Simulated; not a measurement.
Input:

Host crystal: monolayer 1H MoS2, with a band gap (PBE, scalar-relativistic without spin-orbit coupling).

End structure of NH3 on monolayer 1H MoS2, one in a 3x3 cell, started at the site 'top S':

```xyz
31
Lattice="9.5540 0.0000 0.0000 -4.7770 8.2740 0.0000 0.0000 0.0000 22.5000" Properties=species:S:1:pos:R:3 pbc="T T T"
Mo     0.0014     1.8378    11.2493
Mo    -1.5923     4.5967    11.2490
Mo    -3.1847     7.3564    11.2490
Mo     3.1832     1.8379    11.2493
Mo     1.5923     4.5967    11.2500
Mo     0.0001     7.3546    11.2499
Mo     6.3693     1.8387    11.2491
Mo     4.7769     4.5967    11.2490
Mo     3.1845     7.3547    11.2499
S      1.5923     0.9193    12.8133
S     -0.0001     3.6766    12.8125
S     -1.5930     6.4357    12.8121
S      4.7764     0.9197    12.8123
S      3.1847     3.6766    12.8125
S      1.5923     6.4353    12.8129
S      7.9622     0.9197    12.8123
S      6.3693     3.6775    12.8116
S      4.7776     6.4357    12.8121
S      1.5923     0.9195     9.6842
S      0.0003     3.6773     9.6869
S     -1.5921     6.4356     9.6866
S      4.7768     0.9191     9.6867
S      3.1843     3.6773     9.6869
S      1.5923     6.4353     9.6870
S      7.9617     0.9192     9.6867
S      6.3693     3.6773     9.6862
S      4.7767     6.4356     9.6866
N      1.5903     0.9542    16.6631
H      2.5357     0.9832    17.0491
H      1.0753     1.7177    17.1054
H      1.1678     0.0878    17.0016
```

Slab: 31 atoms; k 2x2x1, smearing 0.01 eV, dipole-corrected; single point; no symmetry held, on the structure that PBE left; no spin, no spin-orbit, no U, no dispersion correction. At the end no host atom lies within bonding distance. In PBE it is, or lies within 0.03 eV of, the lowest of the starts that converged; the order may differ at this level.

A negative adsorption energy means that the adsorbate is more stable on the surface than in its reference.

**Question.** What is the computed adsorption energy against NH3(g) at the same level (unnamed code with HSE06, at the PBE geometry)?

**Answer.** 0 meV

**Question.** Estimate the change of the step from the bottom to the top vacuum level, against the clean slab that HSE06, at the PBE geometry returns for this input.

**Answer.** -0.72 eV
